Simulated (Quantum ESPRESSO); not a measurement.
Worked example: self-consistent single point of LuB2Ru3 (P6/mmm, 6 atoms in the cell) in Quantum ESPRESSO.

Method of the run: LDA (PZ), PSlibrary PAW (LDA) pseudopotentials (plane waves; Quantum ESPRESSO 7.5).

The change in words: lattice scaled by 0.98. Reference geometry:
```
CELL_PARAMETERS angstrom
      5.43879     0.00000     0.00000
     -2.71940     4.71013     0.00000
      0.00000     0.00000     3.01059
ATOMIC_POSITIONS crystal
  Lu 0.00000 0.00000 0.00000
  B  0.66667 0.33333 0.00000
  B  0.33333 0.66667 0.00000
  Ru 0.50000 0.00000 0.50000
  Ru 0.50000 0.50000 0.50000
  Ru 0.00000 0.50000 0.50000
```

Reference input (self-consistent single point, DFT, LDA (PZ), plane waves, PSlibrary PAW (LDA) pseudopotentials): ecutwfc = 60 Ry; ecutrho = 480 Ry; occupations = smearing; smearing = gauss; degauss = 0.019992 Ry; K_POINTS = automatic 6 6 9 0 0 0; conv_thr = 1e-10 Ry. This run's input differs from it in these lines:

```diff
@@ -10,4 +10,4 @@
  ibrav = 4,
- celldm(1) = 10.2778232157,
- celldm(3) = 0.553540419421,
+ celldm(1) = 10.0722661260,
+ celldm(3) = 0.553540416267,
  nat = 6,
@@ -29,7 +29,7 @@
 Lu    0.0000000000    0.0000000000    0.0000000000
-B     2.7193949117    1.5700433843    0.0000000000
-B     0.0000000000    3.1400867686    0.0000000000
-Ru    2.7193949117    0.0000000000    1.5052950000
-Ru    1.3596974558    2.3550650765    1.5052950000
-Ru   -1.3596974558    2.3550650765    1.5052950000
+B     2.6650068480    1.5386424211    0.0000000000
+B     0.0000000000    3.0772848422    0.0000000000
+Ru    2.6650068480    0.0000000000    1.4751890000
+Ru    1.3325034240    2.3079636316    1.4751890000
+Ru   -1.3325034240    2.3079636316    1.4751890000
 K_POINTS automatic
```

Output, abridged:

```
     Self-consistent Calculation

     iteration #  1     ecut=    60.00 Ry     beta= 0.70

     Threshold (ethr) on eigenvalues was too large:
     Diagonalizing with lowered threshold

     total energy              =   -1939.98583615 Ry
     estimated scf accuracy    <       0.35024872 Ry

     iteration #  2     ecut=    60.00 Ry     beta= 0.70

     total energy              =   -1939.95907667 Ry
     estimated scf accuracy    <       0.74880350 Ry

     iteration #  3     ecut=    60.00 Ry     beta= 0.70

     total energy              =   -1940.11964493 Ry
     estimated scf accuracy    <       0.19171726 Ry

   [... 6 blocks of this kind left out ...]

     iteration # 10     ecut=    60.00 Ry     beta= 0.70

     total energy              =   -1940.14375285 Ry
     estimated scf accuracy    <          8.5E-10 Ry

     iteration # 11     ecut=    60.00 Ry     beta= 0.70
     End of self-consistent calculation

     the Fermi energy is    18.9902 ev

!    total energy              =   -1940.14375285 Ry
     estimated scf accuracy    <          4.7E-11 Ry
     smearing contrib. (-TS)   =      -0.00959346 Ry
     internal energy E=F+TS    =   -1940.13415939 Ry

     convergence has been achieved in  11 iterations

     Forces acting on atoms (cartesian axes, Ry/au):

     atom    1 type  1   force =     0.00000000    0.00000000    0.00000000
   [... zero for the other atoms too ...]

     Total force =     0.000000     Total SCF correction =     0.000000

          total   stress  (Ry/bohr**3)                   (kbar)     P=       53.45
   0.00039638   0.00000000   0.00000000           58.31        0.00        0.00
   0.00000000   0.00039638   0.00000000            0.00       58.31        0.00
   0.00000000   0.00000000   0.00029733            0.00        0.00       43.74

   JOB DONE.
```

The run converged in 11 iterations. Against the reference run the free energy drops by 8.4 meV/atom and the pressure goes from -9.92 to 5.35 GPa.

The starting cell comes from a database of computed structures (which also holds hypothetical and non-ambient phases and stackings), without a prior relaxation at this level. For this run, on top of that: lattice scaled by 0.98. Spin polarisation is off. With a pressure of about 5 GPa the cell is away from its equilibrium volume at this level.
